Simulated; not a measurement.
A structure of (Hf,Ta)O(O,N) alloy cell HfTa7N7O9 (polar orthorhombic (Pca2_1) start) off equilibrium:

```
CELL_PARAMETERS angstrom
     -0.01645     4.94093     5.04464
      0.00598    -4.91839     5.02219
      5.20621    -4.94137    -0.01665
ATOMIC_POSITIONS crystal
  Ta 0.28033 0.96060 0.03913
  Ta 0.77900 0.46664 0.02623
  Ta 0.21870 0.52963 0.97252
  Hf 0.72255 0.02246 0.96812
  Ta 0.75330 0.99647 0.46974
  Ta 0.25133 0.50425 0.46355
  Ta 0.74671 0.50459 0.52953
  Ta 0.24221 0.99881 0.52805
  O  0.40013 0.96221 0.37896
  O  0.90488 0.47028 0.37483
  O  0.20799 0.65983 0.61830
  O  0.72044 0.15384 0.62302
  O  0.52669 0.33964 0.12154
  O  0.04991 0.83357 0.13696
  O  0.09272 0.27701 0.87669
  O  0.58511 0.77868 0.87379
  N  0.84737 0.65121 0.73142
  O  0.33650 0.15394 0.72376
  N  0.90269 0.09691 0.27465
  N  0.40436 0.58852 0.27124
  N  0.12317 0.87844 0.77552
  N  0.60398 0.39062 0.75958
  N  0.62210 0.86772 0.23183
  N  0.12984 0.36613 0.23106
```

These are PBE (plane waves to 420 eV, PAW) values and carry that method's errors. Scalar-relativistic, without spin–orbit coupling; the runs are not spin-polarised. Its k-point mesh 4×4×4, Fermi–Dirac width 0.01 eV.

Question: What forces act on the atoms (eV/Å, in the order given), and what is the pressure?

Answer: 
```csv
atom,Fx,Fy,Fz
Ta1,0.038,-0.139,-0.016
Ta2,-0.192,-0.244,-0.212
Ta3,0.209,0.211,0.003
Hf4,0.305,-0.221,0.114
Ta5,0.221,-0.121,0.022
Ta6,0.204,-0.191,0.125
Ta7,-0.238,0.153,-0.030
Ta8,-0.512,0.194,-0.042
O9,0.028,-0.125,0.053
O10,-0.195,0.052,0.098
O11,0.215,0.005,-0.010
O12,-0.095,0.052,0.000
O13,0.087,0.019,0.028
O14,0.076,0.022,0.064
O15,-0.120,-0.013,0.025
O16,-0.088,0.217,-0.152
N17,0.220,-0.192,0.046
O18,-0.038,-0.087,0.050
N19,-0.066,0.100,0.006
N20,-0.148,0.168,-0.069
N21,-0.156,-0.228,-0.110
N22,0.032,-0.078,0.053
N23,-0.032,0.158,-0.144
N24,0.245,0.289,0.096
```

Pressure: -0.12 GPa.
